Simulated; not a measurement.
Consider MgNi3C in the anti-perovskite structure (space group Pm-3m, No. 221; a = 3.772 Å; non-magnetic).

Level of theory: PBEsol (PAW; 420 eV plane waves; no SOC).

Before the change:

- Shortest interatomic distance = 1.886 Å

Perturbation: the run starts spin-polarised, with antiparallel Ni moments, in a 10-atom cell (cell doubled with q = (0, 1/2, 1/2) in the reciprocal basis of the base), and the cell is relaxed again.

Starting cell:

```
CELL_PARAMETERS angstrom
     -3.77217     0.00000     0.00000
      0.00000    -3.77217    -3.77217
      0.00000    -3.77217     3.77217
ATOMIC_POSITIONS crystal
  Mg 0.00000 0.00000 0.00000
  Mg 0.00000 0.50000 0.50000
  Ni 0.00000 0.50000 0.00000
  Ni 0.00000 0.00000 0.50000
  Ni 0.50000 0.75000 0.25000
  Ni 0.50000 0.25000 0.75000
  Ni 0.50000 0.75000 0.75000
  Ni 0.50000 0.25000 0.25000
  C  0.50000 0.50000 0.00000
  C  0.50000 0.00000 0.50000
```

**Question.** Predict the new energy relative to the base and shortest interatomic distance.

**Answer.** The energy hardly moves; the shortest interatomic distance stays 1.886 Å.

Whether these cells are dynamically stable was not tested. Starting moments died away, wholly or in part, for both the antiparallel 10-atom cell and the base, and both ended non-magnetic; another magnetic solution may exist. All final runs are without spin polarisation.
